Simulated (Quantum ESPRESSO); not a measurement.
**A self-consistent single point of AgAuO3 (Fd-3m, 20 atoms in the cell) with Quantum ESPRESSO**

Level of theory: PBEsol, GBRV 1.5 ultrasoft (PBESOL) pseudopotentials (plane waves; Quantum ESPRESSO 7.5).

The input file:

```fortran
&control
   calculation = 'scf'
   prefix = 'pwscf'
   outdir = './work'
   pseudo_dir = './'
   tprnfor = .true.
   tstress = .true.
/
&system
   ibrav = 0
   nat = 20
   ntyp = 3
   ecutwfc = 40
   ecutrho = 320
   occupations = 'smearing'
   smearing = 'fermi-dirac'
   degauss = 0.00147
/
&electrons
   conv_thr = 1.0e-11
/
ATOMIC_SPECIES
Ag   107.8682  ag_pbesol_v1.4.uspp.F.UPF
Au   196.9666  au_pbesol_v1.uspp.F.UPF
O     15.9990  o_pbesol_v1.2.uspp.F.UPF
ATOMIC_POSITIONS bohr
Ag   12.1696708916   12.1696708916   12.1696708916
Ag   12.1696708916    7.3018025349    7.3018025349
Ag    7.3018025349    7.3018025349   12.1696708916
Ag    7.3018025349   12.1696708916    7.3018025349
Au    7.3018025349    7.3018025349    2.4339341783
Au    7.3018025349    2.4339341783    7.3018025349
Au    2.4339341783    2.4339341783    2.4339341783
Au    2.4339341783    7.3018025349    7.3018025349
O     0.6563833692    4.8678683566    4.8678683566
O     9.7357367132   15.2599884391    9.7357367132
O     9.0793533440    4.8678683566    4.8678683566
O     9.7357367132    4.2114849874    9.7357367132
O     4.8678683566    0.6563833692    4.8678683566
O     9.7357367132    9.7357367132   15.2599884391
O     4.8678683566    9.0793533440    4.8678683566
O     9.7357367132    9.7357367132    4.2114849874
O     4.8678683566    4.8678683566    0.6563833692
O    15.2599884391    9.7357367132    9.7357367132
O     4.8678683566    4.8678683566    9.0793533440
O     4.2114849874    9.7357367132    9.7357367132
K_POINTS automatic
5 5 5  0 0 0
CELL_PARAMETERS angstrom
   0.0000000000     5.1519300000     5.1519300000
   5.1519300000     0.0000000000     5.1519300000
   5.1519300000     5.1519300000     0.0000000000
```

Log, with long lists cut:

```
     Message from routine setup:
     using ibrav=0 with symmetry is DISCOURAGED, use correct ibrav instead
     G-vector sticks info
     --------------------
     sticks:   dense  smooth     PW     G-vecs:    dense   smooth      PW
     Sum        4177    2083    583               178127    62871    9377

     bravais-lattice index     =            0
     lattice parameter (alat)  =      13.7684  a.u.
     unit-cell volume          =    1845.5952 (a.u.)^3
     number of atoms/cell      =           20
     number of atomic types    =            3
     number of electrons       =       192.00
     number of Kohn-Sham states=          115
     kinetic-energy cutoff     =      40.0000  Ry
     charge density cutoff     =     320.0000  Ry
     scf convergence threshold =      1.0E-11
     mixing beta               =       0.7000
     number of iterations used =            8  plain     mixing
     Exchange-correlation= SLA  PW   PSX  PSC
                           (   1   4  10   8   0   0   0)

     crystal axes: (cart. coord. in units of alat)
               a(1) = (   0.000000   0.707107   0.707107 )
               a(2) = (   0.707107   0.000000   0.707107 )
               a(3) = (   0.707107   0.707107   0.000000 )

     reciprocal axes: (cart. coord. in units 2 pi/alat)
               b(1) = ( -0.707107  0.707107  0.707107 )
               b(2) = (  0.707107 -0.707107  0.707107 )
               b(3) = (  0.707107  0.707107 -0.707107 )

     ./ag_pbesol_v1.4.uspp.F.UPF
     Pseudo is Ultrasoft + core correction, Zval = 19.0
     Using radial grid of  887 points,  6 beta functions with:
     Q(r) pseudized with  6 coefficients,  rinner =    1.300   1.300   1.300
                                                       1.300   1.300

     ./au_pbesol_v1.uspp.F.UPF
     Pseudo is Ultrasoft + core correction, Zval = 11.0
     Using radial grid of  985 points,  7 beta functions with:
   [... lines left out ...]
        20        O      tau(  20) = (   0.3058803   0.7071068   0.7071068  )

     number of k points=    10  Fermi-Dirac smearing, width (Ry)=  0.0015
                       cart. coord. in units 2pi/alat
        k(    1) = (   0.0000000   0.0000000   0.0000000), wk =   0.0160000
        k(    2) = (   0.1414214   0.1414214  -0.1414214), wk =   0.1280000
        k(    3) = (   0.2828427   0.2828427  -0.2828427), wk =   0.1280000
        k(    4) = (   0.2828427   0.0000000   0.0000000), wk =   0.0960000
        k(    5) = (   0.4242641   0.1414214  -0.1414214), wk =   0.3840000
        k(    6) = (  -0.1414214  -0.4242641   0.4242641), wk =   0.3840000
        k(    7) = (   0.0000000  -0.2828427   0.2828427), wk =   0.1920000
        k(    8) = (   0.5656854   0.0000000   0.0000000), wk =   0.0960000
        k(    9) = (   0.0000000  -0.5656854   0.5656854), wk =   0.1920000
        k(   10) = (  -0.1414214  -0.4242641   0.7071068), wk =   0.3840000

     Dense  grid:   178127 G-vectors     FFT dimensions: (  80,  80,  80)

     Smooth grid:    62871 G-vectors     FFT dimensions: (  60,  60,  60)

     Initial potential from superposition of free atoms

     starting charge     189.9994, renormalised to     192.0000
     Self-consistent Calculation

     iteration #  1     ecut=    40.00 Ry     beta= 0.70
     Davidson diagonalization with overlap
     ethr =  1.00E-02,  avg # of iterations =  2.1

     total energy              =   -2016.64610545 Ry
     estimated scf accuracy    <      14.92443009 Ry

     iteration #  2     ecut=    40.00 Ry     beta= 0.70
     Davidson diagonalization with overlap
     ethr =  7.77E-03,  avg # of iterations =  3.1

     total energy              =   -2020.66409533 Ry
     estimated scf accuracy    <      45.35420313 Ry

     iteration #  3     ecut=    40.00 Ry     beta= 0.70
     Davidson diagonalization with overlap
     ethr =  7.77E-03,  avg # of iterations =  2.0

     total energy              =   -2025.99893752 Ry
     estimated scf accuracy    <       1.16400752 Ry

   [... 9 blocks of this kind left out ...]

     iteration # 13     ecut=    40.00 Ry     beta= 0.70
     Davidson diagonalization with overlap
     ethr =  1.00E-13,  avg # of iterations =  4.4

     total energy              =   -2026.13561204 Ry
     estimated scf accuracy    <          2.4E-11 Ry

     iteration # 14     ecut=    40.00 Ry     beta= 0.70
     Davidson diagonalization with overlap
     ethr =  1.00E-13,  avg # of iterations =  1.0
     End of self-consistent calculation

          k = 0.0000 0.0000 0.0000 (  7823 PWs)   bands (ev):

   -81.1012 -81.1010 -81.1010 -81.1010 -44.6965 -44.6906 -44.6906 -44.6906
   -44.5825 -44.5825 -44.5822 -44.5822 -44.5822 -44.5800 -44.5800 -44.5800
   -10.1762  -9.3787  -9.3787  -9.3787  -8.9470  -8.9470  -8.9430  -8.9430
    -8.7371  -8.7371  -8.7371  -8.2131   0.5434   0.5434   0.5434   0.8597
     0.8597   0.8597   1.7202   1.7202   1.7202   1.9501   2.6953   2.6953
     3.5417   3.5417   3.5417   4.0190   4.0190   4.0190   4.2843   4.2843
     4.3999   4.3999   4.3999   4.4504   4.4504   4.4504   4.5167   4.9260
     4.9260   4.9260   5.3473   5.8877   5.9638   5.9638   5.9638   6.0003
     6.0003   6.0003   6.0325   6.0325   6.0325   6.0374   6.0374   6.3227
     6.3227   6.3227   6.3394   6.3394   6.3394   6.4519   6.4519   6.8016
     6.8016   6.8016   6.8920   6.8920   7.0368   7.0368   7.0368   7.2293
     7.2293   7.2293   7.8798   7.8798   7.8798   9.0046   9.0046   9.0046
     9.7338   9.7338   9.9186   9.9186   9.9186  10.5375  11.2017  11.2017
    11.2017  11.9208  14.7871  14.8561  14.8561  14.8561  15.3933  15.9395
    15.9395  15.9395  17.6442

          k = 0.1414 0.1414-0.1414 (  7898 PWs)   bands (ev):

   -81.1012 -81.1010 -81.1010 -81.1010 -44.6963 -44.6912 -44.6908 -44.6908
   -44.5827 -44.5827 -44.5824 -44.5821 -44.5821 -44.5804 -44.5804 -44.5802
   -10.1097  -9.4261  -9.3716  -9.3716  -8.9583  -8.9583  -8.9417  -8.9417
    -8.7361  -8.7361  -8.7234  -8.2840   0.6008   0.6008   0.8416   0.8630
     0.9637   0.9637   1.7430   1.8404   1.8404   2.0527   2.5864   2.5864
     3.3315   3.3315   3.4070   3.4070   3.5332   3.8072   3.9206   3.9850
     4.3178   4.3178   4.3886   4.3886   4.6480   4.7481   4.7481   5.0173
     5.0173   5.1241   5.5976   5.6688   5.6688   5.8331   5.8338   5.8338
     5.9443   5.9986   6.1478   6.1478   6.1696   6.1696   6.1726   6.3527
     6.3665   6.3665   6.4517   6.4517   6.4558   6.6080   6.6080   6.8061
     6.8260   6.8260   6.8851   6.8851   7.0461   7.2551   7.2551   7.2606
     7.5039   7.5039   7.7691   7.9174   7.9174   8.9002   8.9002   8.9155
   [... lines left out ...]
     the Fermi energy is     9.0998 ev
!    total energy              =   -2026.13561204 Ry
   [... lines left out ...]
     atom    8 type  2   force =     0.00000000    0.00000000    0.00000000
     atom    9 type  3   force =     0.00773196   -0.00000000    0.00000000
     atom   10 type  3   force =     0.00000000    0.00773196   -0.00000000
     atom   11 type  3   force =    -0.00773196    0.00000000   -0.00000000
     atom   12 type  3   force =     0.00000000   -0.00773196    0.00000000
     atom   13 type  3   force =     0.00000000    0.00773196    0.00000000
     atom   14 type  3   force =     0.00000000    0.00000000    0.00773196
     atom   15 type  3   force =     0.00000000   -0.00773196   -0.00000000
     atom   16 type  3   force =     0.00000000   -0.00000000   -0.00773196
     atom   17 type  3   force =     0.00000000    0.00000000    0.00773196
     atom   18 type  3   force =     0.00773196    0.00000000    0.00000000
     atom   19 type  3   force =    -0.00000000    0.00000000   -0.00773196
     atom   20 type  3   force =    -0.00773196   -0.00000000    0.00000000

     Total force =     0.026784     Total SCF correction =     0.000001

          total   stress  (Ry/bohr**3)                   (kbar)     P=      -82.71
  -0.00056224  -0.00000000  -0.00000000          -82.71       -0.00       -0.00
  -0.00000000  -0.00056224  -0.00000000           -0.00      -82.71       -0.00
  -0.00000000  -0.00000000  -0.00056224           -0.00       -0.00      -82.71

   JOB DONE.
```

The run converged in 14 iterations.

The starting cell comes from a database of computed structures (which also holds hypothetical and non-ambient phases and stackings), without a prior relaxation at this level. With a pressure of about -8 GPa the cell is away from its equilibrium volume at this level.

Cost on one core of a shared machine: roughly 8 min.
